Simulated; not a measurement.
# MgSe, response to strain

Take MgSe in the rock salt structure (space group Fm-3m, No. 225; a = 5.4498 Å) as the base. Axes: x, y, z lie along the cube axes.

Strains are applied to the cell and any free atomic positions relax; under biaxial strain the out-of-plane vector relaxes too.

The values are results of an electronic-structure code, PBEsol, PAW, cutoff 420 eV, spin-orbit coupling left out, not measurements.

```csv
case,gap character,smallest direct gap,band gap
base,"indirect, Γ → X",2.50 eV,1.78 eV
"biaxial strain +1.79 %, plane normal [110], relaxed out of plane","indirect, Γ → T",2.21 eV,1.61 eV
isotropic strain +5.73 %,"indirect, Γ → X",1.53 eV,1.51 eV
uniaxial strain ε_yy = −5.68 %,"indirect, Γ → M",2.81 eV,1.61 eV
uniaxial strain ε_yy = +5.74 %,"indirect, Γ → X",2.00 eV,1.48 eV
uniaxial strain ε_zz = +1.47 %,"indirect, Γ → X",2.36 eV,1.69 eV
```

A biaxial case was relaxed in a doubled cell and then solved in the primitive one. Stability against distortions was not tested. Labels are those of the standard path for the cell's own space group.
